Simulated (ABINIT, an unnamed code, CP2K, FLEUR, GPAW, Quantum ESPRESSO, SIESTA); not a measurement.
# AuZn (P1, 2 atoms in the cell) computed with different codes at matched settings

Self-consistent single point.

```
CELL_PARAMETERS angstrom
      3.15000     0.00000     0.00000
      0.00000     3.15000     0.00000
      0.00000     0.00000     3.15000
ATOMIC_POSITIONS crystal
  Zn 0.48681 0.49682 0.49617
  Au 0.01319 0.00318 0.00383
```

All programs got the same cell, k-point mesh and kind of occupations (in the unnamed code's words: kpoints.mp_grid.grid = 8 8 8; scf.occupations.method = gaussian; scf.occupations.width = 0.0147 Ry); potentials, basis and cutoffs are each program's usual ones.

| code | model | pressure (GPa) | largest force (eV/Å) | k-points | cutoff |
|---|---|---|---|---|---|
| unnamed code | PBE, default PAW files | 4.93 | 0.338 | 260 | 30.9 Ry |
| ABINIT | PBE, PAW (JTH v2.0 PBE PAW) | 4.89 | 0.340 | 260 | 60 Ry |
| GPAW | PBE, GPAW PAW datasets PBE (gpaw-data 1.0.1) | 5.40 | 0.351 | 260 | 850 eV |
| CP2K | PBE, GPW, DZVP-MOLOPT-SR-GTH basis, GTH-PBE potentials (GTH_POTENTIALS) | 8.07 | – | 260 | grid 600 Ry |
| FLEUR | PBE, all-electron FLAPW (FLEUR), scalar-relativistic valence | – | 0.345 | 260 | Kmax 4.3 1/bohr |
| Quantum ESPRESSO | PBE, PSlibrary ultrasoft (PBE) pseudopotentials | 4.20 | 0.346 | 260 | 50 Ry |
| SIESTA | GGA PBE, numerical atomic orbitals DZP, PseudoDojo PBE standard norm-conserving potentials (rewritten from UPF to PSML) | -1.68 | 0.461 | 296 | grid 400 Ry |

A dash marks a value that a program does not give, or that is left out as unsure.

The spread over the programs that give each value: pressure within 9.75 GPa; largest force within 0.123 eV/Å.

The starting cell has typed, rounded lattice constants, without a prior relaxation at this level. Its atoms were displaced at random from the sites of space group no. 221. On the unnamed code's run: Spin-orbit coupling is off. In the base run, with a pressure of about 5 GPa the cell is away from its equilibrium volume at this level.

**Question.** Why do the programs differ, and what cannot be compared?

**Answer.** Differences of this kind can come from the potentials, where these differ, and from what each basis and cutoff leave unconverged. The valence holds different numbers of electrons (unnamed code 31, ABINIT 23, GPAW 23, CP2K 23, FLEUR 29, Quantum ESPRESSO 23, SIESTA 39). The zero of total energies and Fermi levels follows the potentials and each program's conventions, so they are not compared here. CP2K and SIESTA use small atom-centred bases, whose incompleteness enters pressures, forces and empty levels differently from a plane-wave cutoff. FLEUR treats all electrons, but the usual bases taken here (sphere radii, linearisation, local orbitals, empty states) were not tested for convergence, so the values are no reference for the others. The unnamed code's pressure is given at a fixed set of plane waves, as the other plane-wave codes print theirs; with its correction for the finite basis it is 5.03 GPa. The unnamed code's smearing width of 0.0147 Ry equals the 0.2 eV of the others to within rounding, so it does not explain the differences. The programs reduce the same mesh by symmetry to different extents, which changes the work and not the result. In the pressure, CP2K (by 3.16) and SIESTA (by 6.59) lie more than 1 GPa from the median of the plane-wave programs. In the force vectors, SIESTA (by 0.118) lies more than 0.08 eV/Å from the median of the plane-wave programs.

Left out of this page: Elk (not drawn, or without a comparable value).

Keys are those of the unnamed code.
